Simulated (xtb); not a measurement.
xtb 6.7.1, GFN1-xTB: Al(Me)3(OH2) (O.[CH3][Al]([CH3])[CH3]), 16 atoms. The geometry is a generated start, not checked to be a minimum at this level.

```json
{
 "run_flags": "--grad",
 "method": "GFN1-xTB",
 "--acc": "1 (default)",
 "--etemp (K)": "300 (default)",
 "basis_functions": "48",
 "valence_electrons": "32"
}
```

```xyz
16

Al     0.1088    -0.1206    -0.0984
C      1.1020     1.3910    -0.9775
H      1.8273     1.0085    -1.7003
H      1.6862     2.0006    -0.2787
H      0.4683     2.0876    -1.5372
C      1.0916    -1.1117     1.3494
H      1.4928    -0.4709     2.1423
H      1.9532    -1.6488     0.9446
H      0.4781    -1.8673     1.8487
C     -1.3428    -1.0517    -1.1314
H     -1.9339    -0.3812    -1.7658
H     -2.0575    -1.5998    -0.5093
H     -0.9212    -1.7966    -1.8108
O     -1.1110     0.9358     1.0212
H     -2.0600     1.0075     0.8939
H     -0.7818     1.6177     1.6091
```

One run each on 1 thread. Values of broydamp tried: 0.02, 0.05, 0.1, 0.2, 0.4 (default), 0.6, 0.8, 1.

### Question
Which value of broydamp needs the fewest SCC iterations, and what happens away from it?

### Answer
Fewest SCC iterations, within one of each other: 0.4 (default) with 9, 0.6 with 8, 0.8 with 8, 1 with 9. The count rises to 14 at 0.02. All converge to one solution.

```tsv
broydamp	SCC iterations	end
0.02	14	same solution
0.05	13	same solution
0.1	12	same solution
0.2	10	same solution
0.4 (default)	9	same solution
0.6	8	same solution
0.8	8	same solution
1	9	same solution
```
